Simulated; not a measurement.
H2 on the 1x1 (100) surface of rock-salt YN (cut with top plane N + Y), one in a 2x2 cell, energies for each (48.1 Å²). Energies are against H2(g), without zero-point or thermal terms; each row is named by its start, with H2 lying flat.

Method: PBE with D3(BJ) dispersion (plane waves to 420 eV, PAW).

Model: 34-atom slab, 7.2 Å thick at the start under the adsorbate (thin: gaps and levels are the slab's own), 3x3x1 mesh, Fermi-Dirac 0.01 eV, dipole correction, 16 atoms held, the rest relaxed; each run with such symmetry as its start has; no spin, no spin-orbit, no U.

A negative adsorption energy means that the adsorbate is more stable on the surface than in its reference. Heights count from the host atoms within 0.3 Å of the top one.

```json
[
 {"starting site": "top Y", "E_ads (eV)": "-0.13", "height (Å)": "2.74", "nearest host atom (Å)": "Y 2.73", "bonded to": "one Y, a long contact from both H", "change of the vacuum step (eV)": "-0.15", "lateral drift (Å)": "0.0"},
 {"starting site": "top N", "E_ads (eV)": "-0.04", "height (Å)": "3.78", "nearest host atom (Å)": "N 3.82", "bonded to": "none within bonding distance", "change of the vacuum step (eV)": "-0.01", "lateral drift (Å)": "0.0"},
 {"starting site": "hollow N-N-Y-Y", "E_ads (eV)": "-0.09", "height (Å)": "2.87", "nearest host atom (Å)": "N 3.19", "bonded to": "none within bonding distance", "change of the vacuum step (eV)": "-0.06", "lateral drift (Å)": "0.0"}
]
```
